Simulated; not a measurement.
## MgTe: strain tensor (xx, yy, zz, yz, xz, xy) = (−3.00, −0.82, +0.16, +0.76, +0.65, +0.59) %

The parent structure is MgTe in the zinc blende structure (space group F-43m, No. 216; a = 6.438 Å). Axes: x, y, z lie along the cube axes.

The change: strain tensor (xx, yy, zz, yz, xz, xy) = (−3.00, −0.82, +0.16, +0.76, +0.65, +0.59) %; the atoms relax in the strained cell.

Method: Kohn–Sham DFT with the PBEsol functional, run with PAW and 420 eV plane waves, no SOC, earlier PAW set. Γ-centred 9×9×9 mesh, Fermi–Dirac width 0.05 eV.

| quantity | base | changed | shift |
|---|---|---|---|
| volume per atom | 33.36 Å³ | 32.14 Å³ | -1.22 Å³ |
| space group | F-43m (No. 216) | P1 (No. 1) | – |
| shortest interatomic distance | 2.788 Å | 2.752 Å | -0.036 Å |
| energy relative to the base (free energy F) | 0 meV/atom | +6.9 meV/atom | +6.9 meV/atom |
| pressure (mean of the normal stresses, compression positive) | 0.0 kbar | 14.3 kbar | +14.3 kbar |
| band gap | 2.35 eV | 2.42 eV | +0.076 eV |
| gap character | direct at Γ | direct at Γ | – |
| valence-band top at Γ (three highest levels, from the VBM) | 0.00, 0.00, 0.00 eV | 0.00, -0.05, -0.18 eV | – |
| valley order (the lowest conduction-band minima on the path, energy above the VBM, named in the base's zone) | Γ 2.35 eV; X along ⟨100⟩ 2.71 eV; L along ⟨111⟩ 3.18 eV | Γ 2.42 eV; X along [100] 2.52 eV; X along [010] 2.58 eV; X along [001] 2.61 eV | – |
| largest internal atomic displacement | – | 0.016 Å | – |
| stress (xx, yy, zz, yz, xz, xy; compression positive) | – | (1.64, 1.40, 1.26, -0.23, -0.21, -0.20) GPa | – |

Cost of the whole job for the changed cell (relaxation, final SCF and bands): very roughly 4 core-minutes.

With Te present, leaving out spin-orbit coupling can change the band edges. No phonon test of stability was made. Labels are those of the standard path for the cell's own space group.
